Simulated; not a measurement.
This concerns the energy of the reaction as written. Reaction: Zn (hcp) + 1/2 O2 (gas) → cell A. The sign is products less reactants.

Cell A: a sheet of composition ZnO built on ZnO (wurtzite, P6₃mc) (0001), with 1 atoms on that crystal's sites, 2 atoms, hexagonal cell of 3.28 Å (9.3 Å²), symmetry P-6m2, 0.0 Å thick under 16 Å of vacuum, in-plane vectors held at the crystal's; planes from bottom to top: ZnO, all atoms in one plane; spin state with PBE: run without spin, k-point mesh 10×10×1.
```
CELL_PARAMETERS angstrom
      3.27939     0.00000     0.00000
     -1.63969     2.84003     0.00000
      0.00000     0.00000    16.00000
ATOMIC_POSITIONS crystal
  Zn 0.33333 0.66667 0.50000
  O  0.66667 0.33333 0.50000
```

Reference: Zn (hcp, P6₃/mmc), 2 atoms in the cell, k-point mesh 30×30×12 on the run's own vectors. Conventional cell: a = b = 2.6474 Å, c = 5.0189 Å, α = β = 90.00°, γ = 120.00°.

Reference: an isolated O2 molecule (triplet) in a box of 11 × 11 × 13 Å.

All numbers come from an electronic-structure code, plane waves with PAW, the program's default PAW set, cutoff 420 eV, 500 eV for r2SCAN. The structures are at rest with PBE, within the held lattices; other levels are single points on them. HSE06 runs on coarser k-point meshes, mended by the PBE difference between the two meshes. Some cells are metallic or hold partly filled levels, where a hybrid on a coarse mesh is less sure. Neutral cells; Fermi-Dirac smearing of at most 0.10 eV in the solids, energies taken to zero width. The lattices are those relaxed with PBE or held as stated, so at other levels the solids can be strained, which adds to the spread. A dispersion term (D3(BJ), or D4 for r2SCAN) was computed beside these levels and is taken off wherever the name lacks it. No zero-point or thermal terms. Cell A has symmetry P-6m2 and got no random move, so less symmetric positions, which may lie lower, weren't tried.

Task: Estimate the value that r2SCAN returns for this input.

Result: -2.60 eV, for Zn (hcp) + 1/2 O2 (gas) → cell A.

Task: List the value at the remaining levels and say how far they part.

Result: 
| Functional | value (eV) | less r2SCAN |
|---|---|---|
| PBE | -2.40 | 0.20 |
| HSE06 | -2.59 | 0.01 |

The levels span 0.20 eV, from r2SCAN (-2.60) to PBE (-2.40).
